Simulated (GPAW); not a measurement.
**Several settings converged on a (110) slab of AlN (cut from a parent of space group no. 216; 8 atoms in the cell)**

```xyz
8
Lattice="4.4019 0.0000 0.0000 0.0000 3.1126 0.0000 0.0000 0.0000 18.6689" Properties=species:S:1:pos:R:3 pbc="T T T"
Al     0.0000     2.3345     8.5563
Al     2.2010     0.7782     7.0000
Al     0.0000     2.3345    11.6689
Al     2.2010     0.7782    10.1126
N      1.1005     2.3345     7.0000
N      3.3014     0.7782     8.5563
N      1.1005     2.3345    10.1126
N      3.3014     0.7782    11.6689
```

Base method: PBEsol, GPAW PAW datasets PBEsol (made by gpaw-setup) (plane waves; GPAW).

Base settings: mode = pw; ecut = 950 eV; xc = PBEsol; kpts = 3 4 1; mesh shift (steps) = 0 0 0; occupations.name = fermi-dirac; occupations.width = 0.05 eV; nbands = -16; convergence.forces = 0.001 eV/Å; symmetry.symmorphic = false.

The count of work is k-points × plane waves × bands × iterations; it is no time. Core times come from one kind of shared machine, to one figure; runs under 30 s give none.

**The vacuum**

In this ladder: nbands = -8; convergence.bands = -6.

The mesh stays at the base's, so the ladder's end is converged at best in this setting alone.

Only quantities that move along the ladder and can be compared are tabulated; the gap is left out on so coarse a mesh.

```tsv
vacuum between outermost atoms (Å)	free energy less the last step's (meV/atom)	largest difference of a force vector from the last step's (eV/Å)	count of work / last	core time / last (rough)
3.0	-100.49	1.397	0.19	0.2
4.0	-16.79	0.297	0.19	0.2
5.0	-2.65	0.044	0.28	0.3
6.0	-0.61	0.009	0.30	0.2
7.0	-0.23	0.004	0.34	0.4
10.0	-0.08	0.002	0.41	0.4
14.0	-0.05	0.001	0.54	0.4
30.0	0.00	0.000	1.0	1
```

Smallest vacuum between outermost atoms (Å) that holds the free energy within 0.5 meV/atom of the last step, with all finer ones: 7.0, at 0.34 of the last step's count of work and about 0.4 of the last step's time; the step before is off by 0.61 meV/atom.

**The k-point mesh**

Moved along: nbands, convergence.bands.

Only quantities that move along the ladder and can be compared are tabulated.

```csv
kpts,free energy less the last step's (meV/atom),largest difference of a force vector from the last step's (eV/Å),count of work / last,core time / last (rough)
2 2 1,141.31,0.310,0.20,0.3
3 4 1,5.23,0.032,0.43,0.6
4 5 1,1.27,0.013,0.49,0.5
5 7 1,0.13,0.002,0.62,0.7
6 8 1,0.00,0.000,1.0,1
```

Coarsest kpts that holds the free energy within 1 meV/atom of the last step, with all finer ones: 5 7 1; the step before is off by 1.3 meV/atom.

Coarsest kpts that holds the forces within 0.01 eV/Å of the last step, with all finer ones: 5 7 1; the step before is off by 0.013 eV/Å.

**The plane-wave cutoff**

Moved along: nbands, convergence.bands.

The mesh stays at the base's, so the ladder's end is converged at best in this setting alone.

Only quantities that move along the ladder and can be compared are tabulated; the gap is left out on so coarse a mesh.

```tsv
ecut	free energy less the last step's (meV/atom)	largest difference of a force vector from the last step's (eV/Å)	count of work / last	core time / last (rough)
475 eV	404.12	0.066	0.19	0.2
570 eV	131.71	0.069	0.22	0.2
665 eV	37.96	0.005	0.31	0.2
950 eV	1.47	0.002	0.73	0.6
1140 eV	0.69	0.001	0.69	0.6
1425 eV	0.00	0.000	1.0	1
```

Coarsest ecut that holds the forces within 0.01 eV/Å of the last step, with all finer ones: 665 eV, at 0.31 of the last step's count of work and about 0.2 of the last step's time; the step before is off by 0.069 eV/Å.

Coarsest ecut that holds the free energy within 5 meV/atom of the last step, with all finer ones: 950 eV; the step before is off by 38 meV/atom.

On the base run: the starting cell has typed, rounded lattice constants, without a prior relaxation at this level. The slab is cut from that crystal, and its faces are unrelaxed. Its lattice was rescaled by up to half a per cent. Spin polarisation is off, though cut faces can carry moments. In the base run, forces exceed 1 eV/Å.
